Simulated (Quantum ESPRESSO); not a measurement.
**How a calculation on HfZn (P1, 2 atoms in the cell) responds to its settings**

```
CELL_PARAMETERS angstrom
      3.27510     0.00000     0.00000
      0.00000     3.27510     0.00000
      0.00000     0.00000     3.27510
ATOMIC_POSITIONS crystal
  Hf 0.52208 0.49343 0.52557
  Zn 0.97792 0.00657 0.97443
```

Base run A: PBEsol, GBRV 1.5 ultrasoft (PBESOL) pseudopotentials run with Quantum ESPRESSO, self-consistent single point.

Its settings: ecutwfc = 50 Ry; ecutrho = 400 Ry; occupations = smearing; smearing = fermi-dirac; degauss = 0.0073499 Ry; potentials = {Hf: hf_pbesol_v1.uspp.F.UPF, Zn: zn_pbesol_v1.uspp.F.UPF}; K_POINTS = automatic 8 8 8 1 1 1; conv_thr = 1e-10 Ry.

The starting cell comes from a database of computed structures (which also holds hypothetical and non-ambient phases and stackings), without a prior relaxation at this level. Its atoms were displaced at random from the sites of space group no. 221. In the base run, forces exceed 1 eV/Å.

ΔF is the free energy per atom less that of run A. 

```
run         degauss  ΔF (meV/atom)  pressure (GPa)  largest force (eV/Å)  TS (meV/atom)
---  --------------  -------------  --------------  --------------------  -------------
A      0.0073499 Ry           0.00           -0.47                 1.130           10.3
B    0.000146997 Ry            3.8           -0.67                 1.117            0.0
C    0.000734986 Ry            3.8           -0.66                 1.117            0.0
D      0.0018375 Ry            3.8           -0.67                 1.117            0.1
E      0.0036749 Ry            3.3           -0.61                 1.120            1.7
F       0.011025 Ry           -7.7           -0.29                 1.139           31.6
G         0.0147 Ry          -21.4           -0.08                 1.151           68.1
H        0.02205 Ry          -69.0            0.56                 1.178          183.0
I       0.036749 Ry         -241.5            2.27                 1.230          552.0
J       0.058799 Ry         -670.5            5.66                 1.281         1389.2
```

Run G against A: The free energy drops by 21.4 meV/atom, the pressure goes from -0.47 to -0.08 GPa and the largest force goes from 1.130 to 1.151 eV/Å.

Run I against A: The free energy drops by 242 meV/atom, the pressure goes from -0.47 to 2.27 GPa and the largest force goes from 1.130 to 1.230 eV/Å.

Run D against A: The free energy goes up by 3.8 meV/atom, the pressure goes from -0.47 to -0.67 GPa and the largest force goes from 1.130 to 1.117 eV/Å.
